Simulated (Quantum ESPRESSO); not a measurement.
Worked example: self-consistent single point of Mg₂Sn₃O₈ (C2/m, 13 atoms in the cell) in Quantum ESPRESSO

Method: PBEsol, GBRV 1.5 ultrasoft (PBESOL) pseudopotentials (plane waves; Quantum ESPRESSO).

This input was run:

```fortran
&CONTROL
 calculation = 'scf'
 prefix = 'mg2sn3o8'
 outdir = './work'
 pseudo_dir = './'
 tprnfor = .true.
 tstress = .true.
/
&SYSTEM
 ibrav = 0
 nat = 13
 ntyp = 3
 ecutwfc = 40
 ecutrho = 200
 occupations = 'fixed'
 nbnd = 63
/
&ELECTRONS
 conv_thr = 1.0d-10
/
ATOMIC_SPECIES
Mg    24.3050  mg_pbesol_v1.4.uspp.F.UPF
Sn   118.7100  sn_pbesol_v1.4.uspp.F.UPF
O     15.9990  o_pbesol_v1.2.uspp.F.UPF
ATOMIC_POSITIONS {angstrom}
Mg    1.4709652880    0.0000000000    4.2138558863
Mg    7.4382887120    0.0000000000    0.7148611137
Sn    0.0000000000    0.0000000000    0.0000000000
Sn    4.4546270000    1.4803208250    2.4643585000
Sn    4.4546270000   -1.4803208250    2.4643585000
O     5.8066145416    0.0000000000    2.0212668417
O     3.1026394584    0.0000000000    2.9074501583
O     0.3811774390    0.0000000000    2.1009641956
O     8.5280765610    0.0000000000    2.8277528044
O     3.9286164603   -1.7168562750    0.4494497032
O     4.9806375397    1.7168562750    4.4792672968
O     4.9806375397   -1.7168562750    4.4792672968
O     3.9286164603    1.7168562750    0.4494497032
K_POINTS {automatic}
3 3 4  0 0 0
CELL_PARAMETERS {angstrom}
   5.3987900000    -3.1337500000     0.0000000000
   5.3987900000     3.1337500000     0.0000000000
  -1.8883260000     0.0000000000     4.9287170000
```

Output (repeated stretches shortened):

```
     Message from routine setup:
     using ibrav=0 with symmetry is DISCOURAGED, use correct ibrav instead
     G-vector sticks info
     --------------------
     sticks:   dense  smooth     PW     G-vecs:    dense   smooth      PW
     Sum        1923    1531    439                53779    38429    5979

     bravais-lattice index     =            0
     lattice parameter (alat)  =      11.7964  a.u.
     unit-cell volume          =    1125.4372 (a.u.)^3
     number of atoms/cell      =           13
     number of atomic types    =            3
     number of electrons       =       110.00
     number of Kohn-Sham states=           63
     kinetic-energy cutoff     =      40.0000  Ry
     charge density cutoff     =     200.0000  Ry
     scf convergence threshold =      1.0E-10
     mixing beta               =       0.7000
     number of iterations used =            8  plain     mixing
     Exchange-correlation= SLA  PW   PSX  PSC
                           (   1   4  10   8   0   0   0)

     crystal axes: (cart. coord. in units of alat)
               a(1) = (   0.864861  -0.502012   0.000000 )
               a(2) = (   0.864861   0.502012   0.000000 )
               a(3) = (  -0.302501   0.000000   0.789557 )

     reciprocal axes: (cart. coord. in units 2 pi/alat)
               b(1) = (  0.578128 -0.995992  0.221497 )
               b(2) = (  0.578128  0.995992  0.221497 )
               b(3) = ( -0.000000  0.000000  1.266533 )

     ./mg_pbesol_v1.4.uspp.F.UPF
     Pseudo is Ultrasoft, Zval = 10.0
     Using radial grid of  821 points,  7 beta functions with:
     Q(r) pseudized with  8 coefficients,  rinner =    1.200   1.200   1.200
                                                       1.200   1.200

     ./sn_pbesol_v1.4.uspp.F.UPF
     Pseudo is Ultrasoft + core correction, Zval = 14.0
     Using radial grid of  891 points,  6 beta functions with:
   [... lines left out ...]
        k(    2) = (   0.0000000   0.0000000   0.3166332), wk =   0.1111111
        k(    3) = (   0.0000000   0.0000000  -0.6332663), wk =   0.0555556
        k(    4) = (   0.1927093   0.3319974   0.0738322), wk =   0.2222222
        k(    5) = (   0.1927093   0.3319974   0.3904653), wk =   0.2222222
        k(    6) = (   0.1927093   0.3319974  -0.5594342), wk =   0.2222222
        k(    7) = (   0.1927093   0.3319974  -0.2428010), wk =   0.2222222
        k(    8) = (   0.3854185   0.0000000   0.1476644), wk =   0.1111111
        k(    9) = (   0.3854185   0.0000000   0.4642975), wk =   0.1111111
        k(   10) = (   0.3854185   0.0000000  -0.4856020), wk =   0.1111111
        k(   11) = (   0.3854185   0.0000000  -0.1689688), wk =   0.1111111
        k(   12) = (  -0.0000000  -0.6639948  -0.0000000), wk =   0.1111111
        k(   13) = (  -0.0000000  -0.6639948   0.3166332), wk =   0.2222222
        k(   14) = (  -0.0000000  -0.6639948  -0.6332663), wk =   0.1111111

     Dense  grid:    53779 G-vectors     FFT dimensions: (  54,  54,  45)

     Smooth grid:    38429 G-vectors     FFT dimensions: (  48,  48,  45)

     Initial potential from superposition of free atoms

     starting charge     106.3994, renormalised to     110.0000
     Self-consistent Calculation

     iteration #  1     ecut=    40.00 Ry     beta= 0.70
     Davidson diagonalization with overlap
     ethr =  1.00E-02,  avg # of iterations =  3.0

     total energy              =    -984.09784131 Ry
     estimated scf accuracy    <       3.03311698 Ry

     iteration #  2     ecut=    40.00 Ry     beta= 0.70
     Davidson diagonalization with overlap
     ethr =  2.76E-03,  avg # of iterations =  3.0

     total energy              =    -984.89012152 Ry
     estimated scf accuracy    <       2.93865695 Ry

     iteration #  3     ecut=    40.00 Ry     beta= 0.70
     Davidson diagonalization with overlap
     ethr =  2.67E-03,  avg # of iterations =  2.0

     total energy              =    -985.45808623 Ry
     estimated scf accuracy    <       0.02844307 Ry

   [... 8 blocks of this kind left out ...]

     iteration # 12     ecut=    40.00 Ry     beta= 0.70
     Davidson diagonalization with overlap
     ethr =  1.37E-12,  avg # of iterations =  3.0

     total energy              =    -985.46886574 Ry
     estimated scf accuracy    <          3.7E-10 Ry

     iteration # 13     ecut=    40.00 Ry     beta= 0.70
     Davidson diagonalization with overlap
     ethr =  3.35E-13,  avg # of iterations =  2.0
     End of self-consistent calculation

          k = 0.0000 0.0000 0.0000 (  4781 PWs)   bands (ev):

   -65.9347 -65.9345 -32.9077 -32.9077 -32.8891 -32.8859 -32.8771 -32.8765
   -13.5753 -13.4992 -13.2481 -12.9583 -12.9471 -12.8985 -12.8189 -12.7193
   -12.7104 -12.6627 -12.6573 -12.5996 -12.5771 -12.5127 -12.5082 -11.1022
    -9.5813  -9.4727  -9.3650  -8.9160  -8.6637  -8.2424  -8.0513   0.5236
     0.6992   1.1510   2.1127   2.6486   2.9715   3.2789   4.1220   4.2966
     4.3866   4.6412   5.1490   5.3149   5.3408   5.6480   5.7586   5.8886
     6.0683   6.1819   6.2582   6.4762   6.5076   6.6820   6.7012   8.9546
    12.3606  13.0557  13.2353  14.6088  14.8527  14.9794  15.5446

          k = 0.0000 0.0000 0.3166 (  4813 PWs)   bands (ev):

   -65.9347 -65.9345 -32.9078 -32.9077 -32.8891 -32.8860 -32.8771 -32.8765
   -13.6231 -13.4197 -13.3581 -12.9857 -12.8803 -12.8365 -12.7903 -12.7541
   -12.6948 -12.6872 -12.6324 -12.5910 -12.5849 -12.5285 -12.4971 -10.9588
    -9.7811  -9.5787  -9.2242  -9.0754  -8.5193  -8.3403  -8.0086   0.5364
     0.6305   1.2676   2.4935   2.5978   2.6503   3.5811   4.0960   4.3206
     4.5325   4.6073   5.0520   5.0705   5.4940   5.5346   5.7508   5.8514
     5.9086   6.0451   6.2776   6.4242   6.4909   6.5409   6.6936   9.9705
    12.1727  12.7179  13.7830  14.5510  14.8030  15.0134  15.1869

   [... 12 blocks of this kind left out ...]

     highest occupied, lowest unoccupied level (ev):     6.9318    8.9546

!    total energy              =    -985.46886574 Ry
     estimated scf accuracy    <          1.2E-11 Ry

     The total energy is the sum of the following terms:
     one-electron contribution =    -464.46500888 Ry
     hartree contribution      =     294.76696377 Ry
     xc contribution           =    -219.36478764 Ry
     ewald contribution        =    -596.40603298 Ry

     convergence has been achieved in  13 iterations

     Forces acting on atoms (cartesian axes, Ry/au):

     atom    1 type  1   force =    -0.00146941   -0.00000000    0.00279929
     atom    2 type  1   force =     0.00146941    0.00000000   -0.00279929
     atom    3 type  2   force =     0.00000000    0.00000000    0.00000000
     atom    4 type  2   force =     0.00000000    0.00581938    0.00000000
     atom    5 type  2   force =     0.00000000   -0.00581938    0.00000000
     atom    6 type  3   force =    -0.00906453    0.00000000    0.00115592
     atom    7 type  3   force =     0.00906453    0.00000000   -0.00115592
     atom    8 type  3   force =    -0.00829432    0.00000000   -0.00664197
     atom    9 type  3   force =     0.00829432    0.00000000    0.00664197
     atom   10 type  3   force =     0.00480473   -0.00418712    0.00781828
     atom   11 type  3   force =    -0.00480473    0.00418712   -0.00781828
     atom   12 type  3   force =    -0.00480473   -0.00418712   -0.00781828
     atom   13 type  3   force =     0.00480473    0.00418712    0.00781828

     Total force =     0.029791     Total SCF correction =     0.000007

          total   stress  (Ry/bohr**3)                   (kbar)     P=      -46.87
  -0.00030272   0.00000000   0.00003138          -44.53        0.00        4.62
   0.00000000  -0.00033910   0.00000000            0.00      -49.88        0.00
   0.00003138   0.00000000  -0.00031407            4.62        0.00      -46.20

   JOB DONE.
```

The run converged in 13 iterations.

The starting cell comes from a database of computed structures (which also holds hypothetical and non-ambient phases and stackings), without a prior relaxation at this level. With a pressure of about -5 GPa the cell is away from its equilibrium volume at this level.

Cost on one core of a shared machine: roughly 3 min.
